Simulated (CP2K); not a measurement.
Input and output of a self-consistent single point for HfPd2 (P1, 3 atoms in the cell) (CP2K).

Level of theory: CP2K 2026.2 with PBEsol, GPW, DZVP-MOLOPT-SR-GTH basis, GTH-PBE potentials (GTH_POTENTIALS).

The change in words: lattice scaled by 0.98. Reference geometry:
```xyz
3
Lattice="4.9761 0.0000 0.0000 2.6540 4.2093 0.0000 -3.8151 -2.1046 2.4036" Properties=species:S:1:pos:R:3 pbc="T T T"
Hf     0.0167     0.0314     0.0142
Pd     2.5819     1.3922    -0.0001
Pd     5.0315     2.7857    -0.0141
```

Reference input (self-consistent single point, DFT PBEsol, GPW, DZVP-MOLOPT-SR-GTH basis, GTH-PBE potentials (GTH_POTENTIALS)): CUTOFF = 500 Ry; REL_CUTOFF = 60 Ry; SMEAR/METHOD = FERMI_DIRAC; ELECTRONIC_TEMPERATURE = 1160.45 K; KPOINTS/SCHEME = MONKHORST-PACK 6 6 8; GAMMA_CENTERED = T; XC_FUNCTIONAL = PBE:PBESOL; Hf/BASIS_SET = DZVP-MOLOPT-SR-GTH-q12; Hf/POTENTIAL = GTH-PBE-q12; Pd/BASIS_SET = DZVP-MOLOPT-SR-GTH-q18; Pd/POTENTIAL = GTH-PBE-q18; METHOD = GPW. This run's input differs from it in these lines:

```diff
@@ -67,5 +67,5 @@
     &CELL
-      A 4.97611000 0.00000000 0.00000000
-      B 2.65402200 4.20925700 0.00000000
-      C -3.81506600 -2.10462800 2.40364000
+      A 4.87658800 0.00000000 0.00000000
+      B 2.60094200 4.12507100 0.00000000
+      C -3.73876500 -2.06253500 2.35556600
       PERIODIC XYZ
@@ -73,5 +73,5 @@
     &COORD
-      Hf       0.01672957     0.03139054     0.01416465
-      Pd       2.58193126     1.39217597    -0.00010816
-      Pd       5.03147116     2.78569049    -0.01405649
+      Hf       0.01639499     0.03076272     0.01388135
+      Pd       2.53029285     1.36433217    -0.00010600
+      Pd       4.93084216     2.72997611    -0.01377535
     &END COORD
```

The program printed (abridged):

```
 SCF WAVEFUNCTION OPTIMIZATION

  Step     Update method      Time    Convergence         Total energy    Change
     1 NoMix/Diag. 0.20E+00      -     1.41092862      -304.3354601408 -3.04E+02
     2 Broy./Diag. 0.20E+00      -     0.16198200      -311.4870487376 -7.15E+00
     3 Broy./Diag. 0.20E+00      -     0.07846606      -306.8380299636  4.65E+00
     4 Broy./Diag. 0.20E+00      -     0.06319923      -304.0244360809  2.81E+00
     5 Broy./Diag. 0.20E+00      -     0.03093176      -303.0509051763  9.74E-01
     6 Broy./Diag. 0.20E+00      -     0.00310426      -303.4482879331 -3.97E-01
   [... 4 lines left out ...]
    11 Broy./Diag. 0.20E+00      -     0.00001373      -303.4971747900  2.15E-03
    12 Broy./Diag. 0.20E+00      -     0.00001159      -303.4968579208  3.17E-04
    13 Broy./Diag. 0.20E+00      -     0.00000180      -303.4969964866 -1.39E-04
    14 Broy./Diag. 0.20E+00      -     0.00000085      -303.4969896962  6.79E-06
  *** SCF run converged in    14 steps ***

  Overlap energy of the core charge distribution:               0.00000000004335
  Self energy of the core charge distribution:               -518.38603896008135
  Core Hamiltonian energy:                                    120.83448463254362
  Hartree energy:                                             125.11552105602439
  Exchange-correlation energy:                                -31.05891744465205
  Electronic entropic energy:                                  -0.00203898023438
  Fermi energy:                                                 0.53723931649807

  Total energy:                                              -303.49698969618146
  Total energy (extrapolated to T->0):                       -303.49597020606427

                     Mulliken Population Analysis

   [... lines left out ...]

 STRESS| Analytical stress tensor [bar]
 STRESS|                        x                   y                   z
 STRESS|      x        8.54194653778E+04  -3.29980979006E+03  -1.78369753812E+02
 STRESS|      y       -3.29980979006E+03   9.14203125687E+04   2.68381259449E+02
 STRESS|      z       -1.78369753812E+02   2.68381259449E+02   9.12696439998E+04
 STRESS| 1/3 Trace                                             8.93698073154E+04
```

The run converged in 14 iterations. Against the reference run the free energy rises by 16.3 meV/atom, the pressure goes from -2.97 to 8.94 GPa and the largest force goes from 0.384 to 0.492 eV/Å.

The starting cell comes from a database of computed structures (which also holds hypothetical and non-ambient phases and stackings), without a prior relaxation at this level. Its atoms were displaced at random from the sites of space group no. 139. For this run, on top of that: lattice scaled by 0.98. Spin polarisation is off. Values carry the incompleteness of an atom-centred basis. The potentials were made for another functional than the one used. With a pressure of about 9 GPa the cell is away from its equilibrium volume at this level.

Cost on one core of a shared machine: roughly 4 min.
